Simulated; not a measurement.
Data:

```yaml
crystal:
  lattice:
    - [3.77849, 0.00000, 0.00000]
    - [0.00000, 3.77849, 0.00000]
    - [0.00000, 0.00000, 3.74627]
  atoms:
    - { symbol: La, position: [0.50000, 0.50000, 0.50000] }
    - { symbol: Al, position: [0.00000, 0.00000, 0.00000] }
    - { symbol: O, position: [0.00000, 0.50000, 0.00000] }
    - { symbol: O, position: [0.50000, 0.00000, 0.00000] }
    - { symbol: O, position: [0.00000, 0.00000, 0.50000] }
```

All values below come from PBEsol with spin-orbit coupling, rigid bands (plane waves, PAW). Condition of this run: uniaxial stress zz = 2 GPa (compression positive) (the target of the relaxation). How the cell was made: cell and atoms relaxed with PBEsol, then loaded as said. This is the perovskite without octahedral tilts; real LaAlO₃ is rhombohedral at room temperature, with tilted octahedra.

**Question.** Predict the hole conductivity mass (n e² τ/σ) at 300 K, by direction if it differs.

**Answer.** 1.95 (x), 1.95 (y), 1.00 (z) mₑ.

**Question.** What conductivity effective mass do dilute electrons have at 300 K?

**Answer.** 0.52 (x), 0.52 (y), 0.65 (z) mₑ.

**Question.** And the band gap?

**Answer.** 3.36 eV at this level; semilocal functionals usually fall short of the measured gap.

Rigid bands, one relaxation time for all states, no polarons.
